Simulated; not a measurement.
**Defect calculation: Sn on the Mo site (Sn_Mo) in monolayer 1H MoS2**

These are PBE, PAW (plane waves to 420 eV) values and carry that method's errors. The supercell holds 108 host sites (6×6×1 repeats of a cell of 3 atoms), with a Γ-point k-point sampling for the final energies. Site at the start: the Mo site. In a 6×6 cell both Γ and K of the primitive cell fold onto the zone centre, so the host's band edges are sampled, though defect levels can still shift through coupling between repeats. Spin–orbit coupling is left out, which matters for these heavy elements. Each state is the lowest found from its start.

Formation energies E_f are those of the neutral cell. Chemical conditions: S-rich (Δμ(Mo) = -2.70 eV, Δμ(Sn) = -1.21 eV, bounded by SnS2 (P-3m1); only phases computed here count, gases as isolated molecules at 0 K). Reference phases: Mo: bcc Mo, Sn: beta tin.

```
charge         moment (μB)  point group  largest move off a lattice site (Å)  E_f, S-rich (eV)  above the lowest spin state (eV)
------  ------------------  -----------  -----------------------------------  ----------------  --------------------------------
0                      2.0            –                                 0.18              3.75                              0.00
0       not spin-polarised          D3h                                 0.18              3.84                              0.09
```

Point groups are those of the whole cell at tolerances of 0.03 and 0.1 Å ("near" where only the looser one holds); none is given for the 2 μB state, which hadn't fully settled, so its energy and its distance from the other state are provisional.

All states together cost about 4 core-hours (a rough figure).
